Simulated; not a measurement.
The starting structures come from a database of crystals and need not be the phases stable at ambient conditions.

 Where the default PAW files enter, the runs use the earlier of the program's two default sets.

Input:

```
ZrO2
1.0
    5.07467     0.00000     0.00000
    0.00000     5.28340     0.00000
    0.00000     0.00000     5.10111
Zr O
4 8
Direct
  0.26646   0.03027   0.74906
  0.73354   0.96973   0.24906
  0.26646   0.46973   0.24906
  0.73354   0.53027   0.74906
  0.53670   0.22988   0.50084
  0.46330   0.77012   0.00084
  0.53670   0.27012   0.00084
  0.46330   0.72988   0.50084
  0.06736   0.36503   0.60611
  0.93264   0.63497   0.10611
  0.06736   0.13497   0.10611
  0.93264   0.86503   0.60611
```

Space group of this cell: Pca2_1. The cell is taken as given.

The current runs along the normal of the first two printed vectors. All runs by the program, plane waves and PAW, without spin-orbit coupling; the base is r2SCAN.

| run | mean pressure (GPa) | gap (eV) | mid-gap κ (1/Å) |
|---|---|---|---|
| base | -0.2 | 4.40 | 0.419 |
| all lengths scaled by 0.98 | 16.9 | ___ | ___ |
| all lengths scaled by 1.02 | -13.2 | 4.15 | 0.410 |
| lda in place of r2scan | -8.8 | ___ | 0.393 |
| lengths across the current scaled by 0.98, ions clamped | 10.9 | ___ | ___ |
| lengths across the current scaled by 1.02, ions clamped | -9.4 | 4.23 | 0.410 |
| lengths along the current scaled by 0.97, ions clamped | 7.6 | 4.51 | 0.419 |
| lengths along the current scaled by 1.03, ions clamped | -6.8 | 4.23 | 0.417 |
| pbesol in place of r2scan | -3.4 | 3.83 | 0.393 |

**Question.** Complete the blanks.

**Answer.** 
- all lengths scaled by 0.98, gap (eV): 4.65
- all lengths scaled by 0.98, mid-gap κ (1/Å): 0.428
- lda in place of r2scan, gap (eV): 3.79
- lengths across the current scaled by 0.98, ions clamped, gap (eV): 4.54
- lengths across the current scaled by 0.98, ions clamped, mid-gap κ (1/Å): 0.427
